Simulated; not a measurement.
Start from C in the diamond structure (space group Fd-3m, No. 227).

Space group Fd-3m, origin choice 1 (No. 227); a = b = c = 3.554 Å, α = β = γ = 90.00°

```
atom  site  symmetry       x       y       z
----  ----  --------  ------  ------  ------
C       8a      -43m  0.0000  0.0000  0.0000
```
(The calculation used a cell of 2 atoms; values per cell refer to that cell.)

Calculations: PBEsol, PAW, 420 eV (no SOC).

One change was made to it. Results:

The mixing energy, taken against diamond and hypothetical boron in the diamond structure (not boron's stable form), amounts to -0.09 eV/atom (to 0.01 eV only: unlike meshes or grids); the band gap goes from 4.03 eV to zero; the shortest interatomic distance increases by 0.077 bohr to 2.985 bohr; the deviation of the volume from the linear (Vegard-type) interpolation between the same two end members comes out as +8.1 %.

Q: Which of these changes matches the shifts?
A) x(B) = 0.5, 4 atoms, R-3m
B) x(B) = 0.333, 6 atoms, P-3m1
C) x(B) = 0.667, 6 atoms, P-3m1

A: A, x(B) = 0.5, 4 atoms, R-3m. On relaxation its B–B bonds along the stacking axis open, which swells the cell. For comparison, the mixing energy in the other runs: x(B) = 0.333, 6 atoms, P-3m1 gives -0.13 eV/atom; x(B) = 0.667, 6 atoms, P-3m1 gives -0.05 eV/atom.

Each x is one ordered arrangement in a small cell, which overstates ordering effects compared with a random alloy. No symmetry-breaking start was tried, so stability is untested.
